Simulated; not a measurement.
LiVC2O6, response to strain

The reference is LiVC₂O₆ (space group R-3, No. 148; ferromagnetic; a cell from a computed database, its experimental status unchecked).

```
CELL_PARAMETERS angstrom
      2.31132     1.33444     4.93246
     -2.31132     1.33444     4.93246
      0.00000    -2.66888     4.93246
ATOMIC_POSITIONS crystal
  Li 0.00000 0.00000 0.00000
  V  0.50000 0.50000 0.50000
  C  0.24473 0.24473 0.24473
  C  0.75527 0.75527 0.75527
  O  0.74017 0.04114 0.48400
  O  0.25983 0.95886 0.51600
  O  0.48400 0.74017 0.04114
  O  0.51600 0.25983 0.95886
  O  0.04114 0.48400 0.74017
  O  0.95886 0.51600 0.25983
```

Cartesian axes are those of the cell as printed.

Strains are applied to the cell and any free atomic positions relax; under stress the whole cell relaxes.

Level of theory: PBEsol, PAW, 420 eV (no SOC).

Notes on the quantities. energy relative to the base: free energy F.

```json
[
 {"variant": "base", "space group": "R-3 (No. 148)", "energy relative to the base": "0 meV/atom", "shortest interatomic distance": "1.289 Å", "largest site moment": "1.51 μB"},
 {"variant": "isotropic strain −3.02 %", "space group": "R-3 (No. 148)", "energy relative to the base": "+22 meV/atom", "shortest interatomic distance": "1.283 Å", "largest site moment": "1.48 μB"},
 {"variant": "uniaxial strain ε_yy = −3.65 %", "space group": "P-1 (No. 2)", "energy relative to the base": "+8.0 meV/atom", "shortest interatomic distance": "1.284 Å", "largest site moment": "1.49 μB"},
 {"variant": "uniaxial stress, 1 GPa compression along z", "space group": "R-3 (No. 148)", "energy relative to the base": "+0.3 meV/atom", "shortest interatomic distance": "1.289 Å", "largest site moment": "1.51 μB"}
]
```

The magnetic state is the one reached from the starting moments; the real material's order can differ, and small cells can't hold many antiferromagnetic ones. Beyond what the load breaks, stability against distortions was not tested. No Hubbard U is applied, and correlation can decide whether such a compound is a metal.
